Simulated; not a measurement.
For SnS (P-1, No. 2, 4 atoms in the cell; start mp-727322; thin SnS sheets with a wide empty gap between them, not the bulk phase), LDA (PAW) gives:

| Property | Value |
|---|---|
| enthalpy of formation | -0.371 eV/atom |

Task: What does PBEsol (plane waves, PAW) give for the same quantity?

Result: 
- formation enthalpy: -0.391 eV/atom (moves by -0.020 eV/atom)

Changes are worked out from the printed values.

Unless a cell is named, each level is at its own relaxed cell. The sheets hardly interact across the gap, so the cell's volume is no equilibrium property and isn't compared.

Levels without +SOC leave out spin–orbit coupling, which shifts energies and cells of such heavy elements.

Caveats: the relaxation could not lower the start's symmetry, so the cell can be a saddle point above a distorted one (LDA, PBEsol). The program's density-functional and Hartree–Fock values are scalar-relativistic unless marked +SOC, with PAW data made under PBE.

A start named mp-… is a Materials Project structure, which need not be a measured phase.
